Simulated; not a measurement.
Re (P6_3/mmc) under hydrostatic pressure: mean free path at 300 K by PBEsol, DFPT electron-phonon coupling, linearised Boltzmann equation (plane waves, PAW, scalar-relativistic). The unloaded cell, whose axes the loads refer to:

```
CELL_PARAMETERS angstrom
      2.74906     0.00000     0.00000
     -1.37453     2.38075     0.00000
      0.00000     0.00000     4.44852
ATOMIC_POSITIONS crystal
  Re 0.33333 0.66667 0.25000
  Re 0.66667 0.33333 0.75000
```

```csv
hydrostatic pressure (GPa),volume per atom (Å³),mean free path at 300 K (nm)
-4,14.71,?
0,14.56,5.58
5,14.38,5.92
15,14.05,6.54
```

Problem. Fit a straight line to ln(mean free path at 300 K) against the load over the rows given, and predict the row at -4 GPa.

Solution. The means are x̄ = 6.667 GPa and ȳ = 1.7918; Σ(x − x̄)(y − ȳ) = 1.224 and Σ(x − x̄)² = 116.7, so the slope is 1.05 % per GPa, and the rows given lie within 0.40 % of the line. At -4 GPa the line gives 5.36 nm; the calculation gives 5.30 nm, 1.2 % from it.

Metals; harmonic phonons alone scatter; means over directions. The mean free path is weighted by the current that each state carries. Halving the electron mesh moves these values by up to 5 %; q meshes are mostly untested. Spin-orbit coupling is left out. Stresses and pressures are the targets of the relaxation. The structure type is held at every load. Geometry: relaxed with this functional, without spin-orbit coupling.
